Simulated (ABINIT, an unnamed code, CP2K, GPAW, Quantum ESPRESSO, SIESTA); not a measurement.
**One structure in several programs: HgSe (F-43m, 2 atoms in the cell)**

Self-consistent single point.

```
HgSe
1.0
    0.00000     3.04585     3.04585
    3.04585     0.00000     3.04585
    3.04585     3.04585     0.00000
Hg Se
1 1
Direct
  0.00000   0.00000   0.00000
  0.75000   0.75000   0.75000
```

Shared settings, as the unnamed code writes them: kpoints.mp_grid.grid = 9 9 9; scf.occupations.method = fermi_dirac; scf.occupations.width = 0.1 eV. Potentials and cutoffs stand in the table.

```csv
code,model,pressure (GPa),cutoff
unnamed code,"LDA (PW92), default PAW files made with PBE",-0.81,420 eV
CP2K,"LDA (Pade form), GPW, DZVP-MOLOPT-SR-GTH basis, GTH-PADE potentials (GTH_POTENTIALS)",-0.22,grid 500 Ry
ABINIT,"LDA (PW92), norm-conserving pseudopotentials (PseudoDojo nc-sr-04 LDA standard)",-0.85,86 Ry
SIESTA,"LDA PW92, numerical atomic orbitals DZP, PseudoDojo LDA standard norm-conserving potentials (rewritten from UPF to PSML)",-3.37,grid 350 Ry
Quantum ESPRESSO,"LDA (PZ), PSlibrary PAW (LDA) pseudopotentials",-0.56,50 Ry
GPAW,"LDA (Perdew-Wang 92), GPAW PAW datasets LDA (gpaw-data 1.0.1)",-0.46,550 eV
```

No clean gap comes from the unnamed code, CP2K, ABINIT, SIESTA, Quantum ESPRESSO and GPAW: levels at the Fermi energy touch, overlap or are partly filled at this smearing.

On the unnamed code's run: spin-orbit coupling is off.

The spread over the programs that give each value: pressure within 3.15 GPa.

CP2K and SIESTA use small atom-centred bases, whose incompleteness enters pressures, forces and empty levels differently from a plane-wave cutoff. The unnamed code's pressure is given at a fixed set of plane waves, as the other plane-wave codes print theirs; with its correction for the finite basis it is -0.78 GPa. The same LDA comes in different parametrisations, which differ slightly. In the pressure, SIESTA (by 2.68) lies more than 1 GPa from the median of the plane-wave programs.

The starting cell comes from a database of computed structures (which also holds hypothetical and non-ambient phases and stackings), without a prior relaxation at this level. Its lattice was rescaled by a random factor within 2.5 % of one.

Left out of this page: Elk and FLEUR (not drawn, or without a comparable value).

Keys are those of the unnamed code.
